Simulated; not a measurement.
We consider antifluorite K2O, described by Hartree–Fock (PAW).

Run with plane-wave cutoff 460 eV, 8×8×8 k mesh, Fermi–Dirac smearing 0.01 eV, scalar-relativistic PAW data made under PBE.

Response to compression and expansion:

```
V (Å³/atom)  P (GPa)  direct gap at Γ (eV)  smallest gap on the k mesh (eV)
-----------  -------  --------------------  -------------------------------
21.294          2.39                10.808                           10.275
21.571          1.86                10.714                           10.203
22.139          0.86                10.530                           10.060
22.761         -0.08                10.339                            9.910
23.274         -0.75                10.189                            9.791
23.842         -1.41                10.030                            9.664
```

The fundamental gap (9.92 eV at the equilibrium volume, on the SCF mesh) lies elsewhere than Γ–Γ.
